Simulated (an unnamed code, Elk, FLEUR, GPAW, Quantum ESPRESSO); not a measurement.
LaCu₂ (P6/mmm, 3 atoms in the cell) computed with different codes at matched settings

Self-consistent single point, at a second geometry (lattice scaled by 0.98). First geometry:

```xyz
3
Lattice="4.3003 0.0000 0.0000 -2.1501 3.7242 0.0000 0.0000 0.0000 3.8510" Properties=species:S:1:pos:R:3 pbc="T T T"
La     0.0000     0.0000     0.0000
Cu     0.0000     2.4828     1.9255
Cu     2.1501     1.2414     1.9255
```

Shared settings, as the unnamed code writes them: kpoints.mp_grid.grid = 9 9 9; scf.occupations.method = fermi_dirac; scf.occupations.width = 0.05 eV. Potentials and cutoffs stand in the table.

```tsv
code	model	ΔF from the first geometry (meV/atom)	pressure (GPa)	cutoff
unnamed code	LDA (PW92), default PAW files made with PBE	-24.6	-0.95	default
Elk	LDA (PW92), all-electron FP-LAPW, Elk's shipped species files, APW+lo basis with extra local orbitals	-26.1	–	rgkmax 7.5
GPAW	LDA (Perdew-Wang 92), GPAW PAW datasets LDA (gpaw-data 1.0.1)	-21.2	-0.70	850 eV
FLEUR	LDA (Perdew-Zunger), all-electron FLAPW (FLEUR), scalar-relativistic valence	-24.5	–	Kmax 3.8 1/bohr
Quantum ESPRESSO	LDA (PZ), GBRV 1.5 ultrasoft (LDA) pseudopotentials	-23.1	-1.25	50 Ry
```

For Quantum ESPRESSO the energy change implies a higher mean pressure than the two printed pressures do, more so than for the other programs that give a pressure: a sign of finite-basis (Pulay) stress.

A dash marks a value that a program does not give, or that is left out as unsure.

On the unnamed code's run: spin polarisation is off.

The spread over the programs that give each value: ΔF from the first geometry within 4.9 meV/atom; pressure within 0.55 GPa.

Elk and FLEUR treat all electrons, but the usual bases taken here (sphere radii, linearisation, local orbitals, empty states) were not tested for convergence, so the values are no reference for the others. The unnamed code's pressure is given at a fixed set of plane waves, as the other plane-wave codes print theirs; with its correction for the finite basis it is -0.90 GPa. The same LDA comes in different parametrisations, which differ slightly.

The starting cell comes from a database of computed structures (which also holds hypothetical and non-ambient phases and stackings), without a prior relaxation at this level. For this run, on top of that: lattice scaled by 0.98.

Keys are those of the unnamed code.
